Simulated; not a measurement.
## Defect calculation: Si vacancy + 1 H in metastable 2H silicon carbide

Level of theory: PBE, PAW (plane waves to 420 eV). A 3×2×2 supercell of 96 sites was used; the energies come from a 2×2×2 shifted sampling of its zone. Sites at the start: the Si site; 1 H on the vacancy's neighbours. Charged cells carry a point-charge image correction with potential alignment at far atoms. Dielectric constants: PBE linear response of the host. Host gap at this level: 2.31 eV. A cell of this size leaves errors of a few tenths of an eV. PBE underestimates the host's gap, which shifts levels and can delocalise carriers. Spin–orbit coupling is left out. Each state is the lowest found from its start.

Formation energies E_f are given with the Fermi level at the valence-band maximum. Chemical conditions: C-rich (Δμ(Si) = -0.40 eV, Δμ(H) = -0.32 eV, bounded by CH4 molecule; only phases computed here count, gases as isolated molecules at 0 K); Si-rich (Δμ(Si) = 0.00 eV, Δμ(H) = -0.22 eV, bounded by CH4 molecule; only phases computed here count, gases as isolated molecules at 0 K). Reference phases: H: H2 molecule in a box, Si: silicon.

```csv
charge,moment (μB),largest move off a lattice site (Å),image correction with alignment (eV),"E_f, C-rich (eV)","E_f, Si-rich (eV)",above the lowest spin state found (eV)
0,1.0,0.23,0.00,5.65,5.95,0.00
−1,"0 in all, 0.29 on one atom",0.21,0.38,6.38,6.68,0.00
−1,not spin-polarised,0.21,0.38,6.48,6.78,0.10
−2,1.0,0.18,1.11,7.80,8.10,0.00
```

Starting moments that weren't kept: charge −1 began with 2 μB and ended with 0.0, in a broken-symmetry state whose opposed moments cancel. The triplet of this charge therefore has no energy here. If it lies lower, ε(0/−1) falls and ε(−1/−2) rises. The neutral centre was run only as a doublet (1 μB). Its three carbon dangling bonds could also hold a quartet (3 μB), which wasn't tried; if that lies lower, ε(0/−1) rises.

Transition levels above the valence-band maximum: ε(0/−1) = 0.73 eV; ε(−1/−2) = 1.42 eV. Both lie inside the gap and on the lower envelope of the charges run (0, −1 and −2). Charges +1 and −3 weren't run, so further levels in the gap aren't ruled out.

Flagged in the runs: a host whose relaxation on this sampling wasn't shown to rest.
